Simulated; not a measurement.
cubic SrVO3 (1 1 1) on rock-salt MgO (1 1 1) (film strained to the substrate, started from cuts of the bulks and a machine-learned relaxation)

A periodic stack without vacuum, cubic SrVO3 (1 1 1) on rock-salt MgO (1 1 1) (film strained to the substrate, started from cuts of the bulks and a machine-learned relaxation): substrate slab Mg18O15, film Sr4V5O12, surface cells [[-1, 2], [-1, -1]] and [[0, 1], [-1, 0]], film strained by -4.5 and -4.5 %, outermost planes Mg/Mg and V/V as cut, which need not be the usual terminations and can put a slab off its formula.

The start was prepared with a machine-learned potential, and the result is one local minimum, with the in-plane cell held and forces under 0.04 eV/Å; the film can end far from its bulk form.

Calculation: PBE (plane waves to 420 eV, PAW). No spin–orbit coupling; the runs are not spin-polarised; PBE gaps are too small against experiment. Its k-point mesh 6×6×1, Fermi–Dirac width 0.05 eV.

```
Quantity                                                                                    Value
--------------------------------------------------------------------------------  ---------------
interface area                                                                            23.5 Å²
period                                                                                    26.17 Å
gaps between the outermost planes at the two interfaces                           2.47 and 2.45 Å
Mg–Sr contacts across the interfaces within 1.22 times the sum of covalent radii   6, mean 3.97 Å
Mg–V contacts across the interfaces within 1.22 times the sum of covalent radii    6, mean 3.00 Å
hole barrier (PBE)                                                                        3.64 eV
electron barrier (PBE)                                                                    0.82 eV
```

```yaml
crystal:
  lattice:
    - [5.20892, 0.00132, 0.08428]
    - [-2.60357, 4.50925, -0.16950]
    - [1.31020, -2.27492, 26.26898]
  atoms:
    - { symbol: Mg, position: [0.32053, 0.37777, 0.04349] }
    - { symbol: Mg, position: [0.66742, 0.05618, 0.04328] }
    - { symbol: Mg, position: [0.98883, 0.72338, 0.04299] }
    - { symbol: Mg, position: [0.32532, 0.11605, 0.13861] }
    - { symbol: Mg, position: [0.65977, 0.78288, 0.13861] }
    - { symbol: Mg, position: [0.99185, 0.44876, 0.13862] }
    - { symbol: Mg, position: [0.32576, 0.84524, 0.23252] }
    - { symbol: Mg, position: [0.65898, 0.51181, 0.23248] }
    - { symbol: Mg, position: [0.99241, 0.17845, 0.23240] }
    - { symbol: Mg, position: [0.32572, 0.57452, 0.32633] }
    - { symbol: Mg, position: [0.65933, 0.24132, 0.32633] }
    - { symbol: Mg, position: [0.99239, 0.90783, 0.32633] }
    - { symbol: Mg, position: [0.32595, 0.30384, 0.41997] }
    - { symbol: Mg, position: [0.65909, 0.97076, 0.42019] }
    - { symbol: Mg, position: [0.99276, 0.63775, 0.42041] }
    - { symbol: Mg, position: [0.33177, 0.04513, 0.51585] }
    - { symbol: Mg, position: [0.64943, 0.69716, 0.51545] }
    - { symbol: Mg, position: [0.99744, 0.36317, 0.51537] }
    - { symbol: O, position: [0.32576, 0.74999, 0.08938] }
    - { symbol: O, position: [0.65884, 0.41789, 0.09159] }
    - { symbol: O, position: [0.99230, 0.08649, 0.09459] }
    - { symbol: O, position: [0.32694, 0.48271, 0.18565] }
    - { symbol: O, position: [0.65696, 0.14649, 0.18567] }
    - { symbol: O, position: [0.99314, 0.81261, 0.18568] }
    - { symbol: O, position: [0.32560, 0.21003, 0.27949] }
    - { symbol: O, position: [0.65935, 0.87675, 0.27952] }
    - { symbol: O, position: [0.99233, 0.54300, 0.27953] }
    - { symbol: O, position: [0.32605, 0.93981, 0.37333] }
    - { symbol: O, position: [0.65883, 0.60586, 0.37336] }
    - { symbol: O, position: [0.99272, 0.27249, 0.37338] }
    - { symbol: O, position: [0.32444, 0.67084, 0.46699] }
    - { symbol: O, position: [0.66276, 0.33720, 0.46710] }
    - { symbol: O, position: [0.99086, 0.99870, 0.46717] }
    - { symbol: Sr, position: [0.66051, 0.13343, 0.65289] }
    - { symbol: V, position: [0.32706, 0.43834, 0.61036] }
    - { symbol: O, position: [0.16162, 0.12487, 0.64498] }
    - { symbol: O, position: [0.15619, 0.62713, 0.64507] }
    - { symbol: O, position: [0.66374, 0.63259, 0.64505] }
    - { symbol: Sr, position: [0.32742, 0.52523, 0.73977] }
    - { symbol: V, position: [0.99391, 0.82536, 0.69045] }
    - { symbol: O, position: [0.82661, 0.52143, 0.73520] }
    - { symbol: O, position: [0.82749, 0.02301, 0.73515] }
    - { symbol: O, position: [0.32821, 0.02215, 0.73515] }
    - { symbol: Sr, position: [0.99424, 0.91248, 0.82045] }
    - { symbol: V, position: [0.66079, 0.21880, 0.78006] }
    - { symbol: O, position: [0.49409, 0.91601, 0.82447] }
    - { symbol: O, position: [0.49518, 0.41518, 0.82447] }
    - { symbol: O, position: [0.99323, 0.41406, 0.82449] }
    - { symbol: Sr, position: [0.66091, 0.30371, 0.90739] }
    - { symbol: V, position: [0.32760, 0.61180, 0.86943] }
    - { symbol: O, position: [0.16485, 0.31165, 0.91448] }
    - { symbol: O, position: [0.16036, 0.80446, 0.91449] }
    - { symbol: O, position: [0.65759, 0.80911, 0.91451] }
    - { symbol: V, position: [0.99439, 0.99841, 0.94939] }
```
